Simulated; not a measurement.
Structure of amorphous Zr19O40 on rock-salt TiN (001) (periodic cell): Atoms 1 to 72 are the crystal's; the lateral cell is the crystal's, and c was relaxed. No test for moments was run.

```yaml
crystal:
  lattice:
    - [9.00904, 0.00000, 0.00000]
    - [0.00000, 9.00904, 0.00000]
    - [0.00000, 0.00000, 18.02901]
  atoms:
    - { symbol: N, position: [0.16097, 0.15582, 0.01353] }
    - { symbol: N, position: [0.15765, 0.48865, 0.01282] }
    - { symbol: N, position: [0.16200, 0.82147, 0.01032] }
    - { symbol: N, position: [0.49323, 0.15850, 0.00963] }
    - { symbol: N, position: [0.48907, 0.49100, 0.00980] }
    - { symbol: N, position: [0.49305, 0.82047, 0.01435] }
    - { symbol: N, position: [0.82628, 0.15570, 0.01315] }
    - { symbol: N, position: [0.82685, 0.48735, 0.00870] }
    - { symbol: N, position: [0.82492, 0.82085, 0.00825] }
    - { symbol: N, position: [0.99144, 0.98960, 0.12724] }
    - { symbol: N, position: [0.99050, 0.32328, 0.12828] }
    - { symbol: N, position: [0.99030, 0.65697, 0.12581] }
    - { symbol: N, position: [0.32409, 0.98989, 0.12783] }
    - { symbol: N, position: [0.32356, 0.32393, 0.12843] }
    - { symbol: N, position: [0.32309, 0.65716, 0.12649] }
    - { symbol: N, position: [0.65718, 0.99002, 0.12762] }
    - { symbol: N, position: [0.65636, 0.32445, 0.12824] }
    - { symbol: N, position: [0.65707, 0.65570, 0.12686] }
    - { symbol: N, position: [0.15428, 0.15775, 0.24910] }
    - { symbol: N, position: [0.15496, 0.49227, 0.24760] }
    - { symbol: N, position: [0.15465, 0.82610, 0.24751] }
    - { symbol: N, position: [0.48657, 0.15829, 0.24754] }
    - { symbol: N, position: [0.48784, 0.49106, 0.24842] }
    - { symbol: N, position: [0.48695, 0.82503, 0.24756] }
    - { symbol: N, position: [0.82118, 0.15878, 0.24654] }
    - { symbol: N, position: [0.82015, 0.49105, 0.24650] }
    - { symbol: N, position: [0.82117, 0.82452, 0.24489] }
    - { symbol: N, position: [0.98182, 0.99193, 0.36596] }
    - { symbol: N, position: [0.98943, 0.33073, 0.36898] }
    - { symbol: N, position: [0.98527, 0.66063, 0.35668] }
    - { symbol: N, position: [0.31731, 0.99442, 0.37024] }
    - { symbol: N, position: [0.31842, 0.32702, 0.36331] }
    - { symbol: N, position: [0.32040, 0.66045, 0.36159] }
    - { symbol: N, position: [0.65283, 0.99296, 0.35947] }
    - { symbol: N, position: [0.65067, 0.32315, 0.36441] }
    - { symbol: N, position: [0.65175, 0.65964, 0.36625] }
    - { symbol: Ti, position: [0.99948, 0.99604, 0.01130] }
    - { symbol: Ti, position: [0.99181, 0.31716, 0.01118] }
    - { symbol: Ti, position: [0.99535, 0.64776, 0.01094] }
    - { symbol: Ti, position: [0.33044, 0.98367, 0.01067] }
    - { symbol: Ti, position: [0.31810, 0.32719, 0.01399] }
    - { symbol: Ti, position: [0.32416, 0.65830, 0.01018] }
    - { symbol: Ti, position: [0.66207, 0.98822, 0.01344] }
    - { symbol: Ti, position: [0.66317, 0.32759, 0.01380] }
    - { symbol: Ti, position: [0.65090, 0.65404, 0.01015] }
    - { symbol: Ti, position: [0.15763, 0.15669, 0.13172] }
    - { symbol: Ti, position: [0.15613, 0.49000, 0.12978] }
    - { symbol: Ti, position: [0.15899, 0.82426, 0.12891] }
    - { symbol: Ti, position: [0.49044, 0.15621, 0.12513] }
    - { symbol: Ti, position: [0.48958, 0.49218, 0.12940] }
    - { symbol: Ti, position: [0.49064, 0.82247, 0.13056] }
    - { symbol: Ti, position: [0.82468, 0.15735, 0.13058] }
    - { symbol: Ti, position: [0.82333, 0.48938, 0.12901] }
    - { symbol: Ti, position: [0.82216, 0.82242, 0.12717] }
    - { symbol: Ti, position: [0.98727, 0.99107, 0.24554] }
    - { symbol: Ti, position: [0.98945, 0.32673, 0.24796] }
    - { symbol: Ti, position: [0.98879, 0.65824, 0.24273] }
    - { symbol: Ti, position: [0.32159, 0.99229, 0.24719] }
    - { symbol: Ti, position: [0.32060, 0.32481, 0.24540] }
    - { symbol: Ti, position: [0.32144, 0.65851, 0.24491] }
    - { symbol: Ti, position: [0.65247, 0.99174, 0.24375] }
    - { symbol: Ti, position: [0.65235, 0.32353, 0.24507] }
    - { symbol: Ti, position: [0.65379, 0.65812, 0.24660] }
    - { symbol: Ti, position: [0.15385, 0.16169, 0.36395] }
    - { symbol: Ti, position: [0.15690, 0.50399, 0.36433] }
    - { symbol: Ti, position: [0.14980, 0.82409, 0.36466] }
    - { symbol: Ti, position: [0.48557, 0.15834, 0.36659] }
    - { symbol: Ti, position: [0.48169, 0.48658, 0.36540] }
    - { symbol: Ti, position: [0.48257, 0.82944, 0.36405] }
    - { symbol: Ti, position: [0.81252, 0.15554, 0.35991] }
    - { symbol: Ti, position: [0.82171, 0.49341, 0.36171] }
    - { symbol: Ti, position: [0.82237, 0.82399, 0.35953] }
    - { symbol: Zr, position: [0.83167, 0.83896, 0.66856] }
    - { symbol: Zr, position: [0.13558, 0.01786, 0.69828] }
    - { symbol: Zr, position: [0.64620, 0.67396, 0.49246] }
    - { symbol: Zr, position: [0.46973, 0.52216, 0.85111] }
    - { symbol: Zr, position: [0.18442, 0.85204, 0.84805] }
    - { symbol: Zr, position: [0.54014, 0.89494, 0.79746] }
    - { symbol: Zr, position: [0.70035, 0.16017, 0.68567] }
    - { symbol: Zr, position: [0.94952, 0.42456, 0.67817] }
    - { symbol: Zr, position: [0.93677, 0.98312, 0.50847] }
    - { symbol: Zr, position: [0.84609, 0.46328, 0.85730] }
    - { symbol: Zr, position: [0.31818, 0.33717, 0.65026] }
    - { symbol: Zr, position: [0.14728, 0.66682, 0.56602] }
    - { symbol: Zr, position: [0.16055, 0.30400, 0.81874] }
    - { symbol: Zr, position: [0.83637, 0.82893, 0.88233] }
    - { symbol: Zr, position: [0.31958, 0.99677, 0.51201] }
    - { symbol: Zr, position: [0.50677, 0.16521, 0.89048] }
    - { symbol: Zr, position: [0.63914, 0.30461, 0.51536] }
    - { symbol: Zr, position: [0.99536, 0.34696, 0.49725] }
    - { symbol: Zr, position: [0.46106, 0.73463, 0.65935] }
    - { symbol: O, position: [0.82943, 0.80382, 0.47206] }
    - { symbol: O, position: [0.33228, 0.56172, 0.62167] }
    - { symbol: O, position: [0.03156, 0.89876, 0.60698] }
    - { symbol: O, position: [0.77268, 0.00301, 0.58800] }
    - { symbol: O, position: [0.12826, 0.53243, 0.47278] }
    - { symbol: O, position: [0.33600, 0.32894, 0.89560] }
    - { symbol: O, position: [0.65892, 0.97814, 0.89569] }
    - { symbol: O, position: [0.14455, 0.83972, 0.47881] }
    - { symbol: O, position: [0.65797, 0.69013, 0.60699] }
    - { symbol: O, position: [0.05272, 0.83132, 0.75876] }
    - { symbol: O, position: [0.59833, 0.92739, 0.68539] }
    - { symbol: O, position: [0.80548, 0.47943, 0.47928] }
    - { symbol: O, position: [0.75759, 0.80186, 0.77798] }
    - { symbol: O, position: [0.28380, 0.11415, 0.61503] }
    - { symbol: O, position: [0.31894, 0.66372, 0.88929] }
    - { symbol: O, position: [0.82642, 0.30882, 0.59935] }
    - { symbol: O, position: [0.89276, 0.05730, 0.71324] }
    - { symbol: O, position: [0.17749, 0.08591, 0.80605] }
    - { symbol: O, position: [0.77530, 0.35775, 0.74821] }
    - { symbol: O, position: [0.30740, 0.83212, 0.59412] }
    - { symbol: O, position: [0.53803, 0.28464, 0.62012] }
    - { symbol: O, position: [0.56039, 0.12570, 0.77923] }
    - { symbol: O, position: [0.33310, 0.87420, 0.74647] }
    - { symbol: O, position: [0.48252, 0.15254, 0.47982] }
    - { symbol: O, position: [0.66701, 0.63943, 0.89309] }
    - { symbol: O, position: [0.95845, 0.63594, 0.63546] }
    - { symbol: O, position: [0.35150, 0.39354, 0.75976] }
    - { symbol: O, position: [0.11534, 0.25982, 0.70512] }
    - { symbol: O, position: [0.97648, 0.65259, 0.89592] }
    - { symbol: O, position: [0.64289, 0.35137, 0.88982] }
    - { symbol: O, position: [0.02396, 0.48198, 0.78256] }
    - { symbol: O, position: [0.51449, 0.48388, 0.48187] }
    - { symbol: O, position: [0.48595, 0.83129, 0.47758] }
    - { symbol: O, position: [0.12292, 0.14310, 0.48569] }
    - { symbol: O, position: [0.50819, 0.65394, 0.76284] }
    - { symbol: O, position: [0.00820, 0.96282, 0.90154] }
    - { symbol: O, position: [0.82373, 0.17655, 0.47222] }
    - { symbol: O, position: [0.36878, 0.97155, 0.89114] }
    - { symbol: O, position: [0.11414, 0.40783, 0.59191] }
    - { symbol: O, position: [0.98781, 0.31504, 0.89778] }
```

Method: PBE, scalar-relativistic without spin-orbit coupling (plane waves to 420 eV, PAW).

The film was packed at random, melted and quenched on the CHGNet potential while the crystal's atoms were held, annealed with the faces free, and all was then relaxed with DFT. O and N atoms were pushed apart under 1.9 Å during the dynamics, to hinder bonds among them. The hot cell started wider than the set density and was brought back towards it in steps. It is the lowest in DFT energy of 8 quenches. It is a model cell: composition and starting density were chosen by hand. No dispersion term was used.

Bonds are counted up to N-N 1.70 Å, N-Ti 2.42 Å, N-Zr 2.71 Å, N-O 1.64 Å, Ti-Ti 3.12 Å, Ti-Zr 3.27 Å, Ti-O 2.49 Å, Zr-Zr 3.41 Å, Zr-O 2.76 Å, O-O 1.58 Å. Two cations that share two anions don't count as bonded, nor two that share one unless they lie closer than Ti-Ti 3.04 Å, Ti-Zr 3.18 Å, Zr-Zr 3.32 Å.

Problem. Which bonds join crystal and film, and how many per nm² of interface (two interfaces a cell)?

Solution. Ti-O: 18 (11.1 per nm²), N-Zr: 6 (3.7 per nm²).

Problem. Give the coordination and bond lengths of the film's atoms.

Solution. 
The mean coordination of Zr by anions is 6.53 (10 with 6, 8 with 7, 1 with 8), the mean coordination of O is 3.40 (24 with 3, 16 with 4) and the mean Zr-O bond is 2.169 Å (spread 0.121 Å, 118 counted). The bond angle at Zr comes out as mean 102.0°, spread 29.2°. The bond angle at O is mean 112.4°, spread 20.1°.
